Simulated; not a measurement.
Band structure of a (001) slab of Al2Au (cut from a parent of space group no. 225; 6 atoms in the cell).

```
CELL_PARAMETERS angstrom
      4.22217     0.00000     0.00000
     -4.22217     4.22217     0.00000
      0.00000     0.00000    20.50350
ATOMIC_POSITIONS crystal
  Al 0.50000 0.00000 0.53661
  Al 0.50000 0.50000 0.53661
  Al 0.50000 0.50000 0.39018
  Al 0.50000 0.00000 0.39018
  Au 0.00000 0.00000 0.60982
  Au 0.00000 0.50000 0.46339
```

Computed with PBE (plane waves, PAW).

Settings: kpoints.mp_grid.grid = 10 10 1; hamiltonian.xc = pbe; hamiltonian.pseudopotentials = {kind: paw} (the program's default PAW files); scf.occupations.method = fermi_dirac; scf.occupations.width = 0.1 eV; kpoints.band_path.path = [[0.5, 0.0, 0.0], [0.0, 0.0, 0.0], [0.0, 0.5, 0.0], [0.5, 0.0, 0.0]]; kpoints.band_path.npoints = 8.

The starting cell comes from a database of computed structures (which also holds hypothetical and non-ambient phases and stackings), without a prior relaxation at this level. The slab is cut from that crystal, and its faces are unrelaxed. Its lattice was rescaled in the plane by a random factor within 2.5 % of one. Spin-orbit coupling is off. The two faces of this cut differ, and no dipole correction was used.

Levels in eV from the Fermi level, bands 22 to 29:
```csv
point,22,23,24,25,26,27,28,29
M,-3.88,-2.33,-1.73,-1.56,-1.56,0.00,0.00,1.18
Γ,-1.16,-1.16,-0.48,1.13,1.64,1.72,1.72,1.89
X,-3.86,-1.57,-1.03,0.24,1.46,1.78,2.23,2.58
```

Bands cross the Fermi level along this path, so the cell is metallic at this level.

Keys are those of the program.
